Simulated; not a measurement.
The parent structure is BAs in the zinc blende structure (space group F-43m, No. 216; a = 4.809 Å).

Computed with an electronic-structure code, PBE, PAW, cutoff 420 eV, no spin-orbit coupling.

One change was made to it. Results:

```json
[
 {"quantity": "gap between the host's bands", "base": "1.21 eV", "after": "1.17 eV"},
 {"quantity": "gap character", "base": "indirect, Γ → a point along ⟨100⟩, 1.06 Å⁻¹ from Γ", "after": "indirect, Γ → a point along ⟨100⟩, 1.06 Å⁻¹ from Γ"},
 {"quantity": "Fermi level relative to the doped band's edge (positive inside the band; to 0.05 eV)", "base": "–", "after": "+0.50 eV"}
]
```

### Question
Which change produced these results?
(A) holes 2.0×10^21 cm⁻³
(B) electrons 3.0×10^21 cm⁻³
(C) holes 1.0×10^21 cm⁻³
(D) holes 5.0×10^21 cm⁻³

### Answer
B, electrons 3.0×10^21 cm⁻³. For comparison, the Fermi level from band edge in the other runs: holes 5.0×10^21 cm⁻³ gives +0.85 eV; holes 2.0×10^21 cm⁻³ gives +0.50 eV; holes 1.0×10^21 cm⁻³ gives +0.30 eV. The Fermi level alone does not separate A from B; the gap does. It narrows with electrons here, while holes widen it (to 1.22 eV at 1.0×10^21 cm⁻³ and 1.29 eV at 5.0×10^21 cm⁻³).

Charged cell with a jellium background: band edges are those of the host's band count, and energies are not comparable with the neutral cell. Gaps are Kohn–Sham eigenvalue differences; semilocal functionals usually give less than the measured gap. The doped runs kept the neutral crystal's cell fixed.
